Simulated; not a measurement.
Base system: Si in the diamond structure (space group Fd-3m, No. 227; a = 5.470 Å). Axes: x, y, z lie along the cube axes.

All numbers come from PBE, no SOC.

The change: uniaxial strain ε_zz = +1.00 %, all other strain components held at zero, atoms relaxed at fixed cell.

Question: Predict the stress tensor and what it implies for the stiffness.

Answer: Stress of the strained cell less that of the base (GPa, compression positive):
```
  -0.54    0.00    0.00
   0.00   -0.54    0.00
   0.00    0.00   -1.51
```

Then −Δσ_ii/ε with ε = 0.0100 gives relaxed-ion elastic constants: C33 ≈ 151 GPa, C13 ≈ 54 GPa and C23 ≈ 54 GPa.

No phonon test of stability was made.
